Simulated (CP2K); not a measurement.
A self-consistent single point of ZnSb₂ (P-4n2, 6 atoms in the cell) with CP2K.

Method of the run: BLYP, GPW, DZVP-MOLOPT-SR-GTH basis, GTH-BLYP potentials (GTH_POTENTIALS) (CP2K 2026.2).

```
ZnSb2
1.0
    6.97681     0.00000     0.00000
    0.00000     6.97681     0.00000
    0.00000     0.00000     3.29395
Zn Sb
2 4
Cartesian
  3.48841   3.48841   1.64698
  0.00000   0.00000   0.00000
  5.95045   2.46205   0.82349
  2.46205   1.02636   2.47047
  1.02636   4.51476   0.82349
  4.51476   5.95045   2.47047
```

Reference input (self-consistent single point, DFT PBEsol, GPW, DZVP-MOLOPT-SR-GTH basis, GTH-PBE potentials (GTH_POTENTIALS)): CUTOFF = 600 Ry; REL_CUTOFF = 50 Ry; SMEAR/METHOD = GAUSSIAN; SIGMA = 0.05 eV; KPOINTS/SCHEME = MACDONALD 4 4 7 0 0 0.07142857143; XC_FUNCTIONAL = PBE:PBESOL; Zn/BASIS_SET = DZVP-MOLOPT-SR-GTH; Zn/POTENTIAL = GTH-PBE-q12; Sb/BASIS_SET = DZVP-MOLOPT-SR-GTH; Sb/POTENTIAL = GTH-PBE-q5; METHOD = GPW; EPS_DEFAULT = 1e-10. This run's input differs from it in these lines:

```diff
@@ -42,6 +42,3 @@
     &XC
-      &XC_FUNCTIONAL
-        &PBE
-          PARAMETRIZATION PBESOL
-        &END PBE
+      &XC_FUNCTIONAL BLYP
       &END XC_FUNCTIONAL
@@ -80,3 +77,3 @@
       BASIS_SET DZVP-MOLOPT-SR-GTH
-      POTENTIAL GTH-PBE-q12
+      POTENTIAL GTH-BLYP-q12
     &END KIND
@@ -84,3 +81,3 @@
       BASIS_SET DZVP-MOLOPT-SR-GTH
-      POTENTIAL GTH-PBE-q5
+      POTENTIAL GTH-BLYP-q5
     &END KIND
```

Log, with long lists cut:

```
 SCF WAVEFUNCTION OPTIMIZATION

  Step     Update method      Time    Convergence         Total energy    Change
     1 NoMix/Diag. 0.30E+00      -     1.19831025      -142.9063453987 -1.43E+02
     2 Broy./Diag. 0.30E+00      -     0.08979509      -143.0089576395 -1.03E-01
     3 Broy./Diag. 0.30E+00      -     0.05178332      -142.6908209587  3.18E-01
     4 Broy./Diag. 0.30E+00      -     0.01646982      -142.6073097886  8.35E-02
     5 Broy./Diag. 0.30E+00      -     0.00535673      -142.6284511180 -2.11E-02
     6 Broy./Diag. 0.30E+00      -     0.00174225      -142.6178116710  1.06E-02
   [... 2 lines left out ...]
     9 Broy./Diag. 0.30E+00      -     0.00002001      -142.6107022865 -5.64E-04
    10 Broy./Diag. 0.30E+00      -     0.00000197      -142.6107502418 -4.80E-05
    11 Broy./Diag. 0.30E+00      -     0.00000192      -142.6107585678 -8.33E-06
    12 Broy./Diag. 0.30E+00      -     0.00000009      -142.6107624736 -3.91E-06
  *** SCF run converged in    12 steps ***

  Overlap energy of the core charge distribution:               0.00000000166309
  Self energy of the core charge distribution:               -207.11326486768084
  Core Hamiltonian energy:                                     61.02061103718042
  Hartree energy:                                              26.80799990145334
  Exchange-correlation energy:                                -23.32587845893887
  Smearing free energy correction:                             -0.00023008733700
  Fermi energy:                                                 0.18243339469741

  Total energy:                                              -142.61076247356067
  Total energy (extrapolated to sigma->0):                   -142.61064742989217

   [... lines left out ...]

 STRESS| Analytical stress tensor [bar]
 STRESS|                        x                   y                   z
 STRESS|      x        1.63982242464E+04   4.72428771516E-02  -4.34847821396E-02
 STRESS|      y        4.72428771516E-02   1.63982178431E+04  -1.30478237472E-02
 STRESS|      z       -4.34847821396E-02  -1.30478237472E-02   3.22168885229E+04
 STRESS| 1/3 Trace                                             2.16711102042E+04
```

The run converged in 12 iterations. Against the reference run the pressure goes from -2.89 to 2.17 GPa and the largest force goes from 0.096 to 0.284 eV/Å.

The starting cell comes from a database of computed structures (which also holds hypothetical and non-ambient phases and stackings), without a prior relaxation at this level. Its lattice was rescaled by a random factor within 2.5 % of one. Values carry the incompleteness of an atom-centred basis. The run gives no clean gap (levels at the Fermi energy touch, overlap or are partly filled at this smearing), which alone does not show that the compound is a metal.

Cost on one core of a shared machine: roughly 40 s.
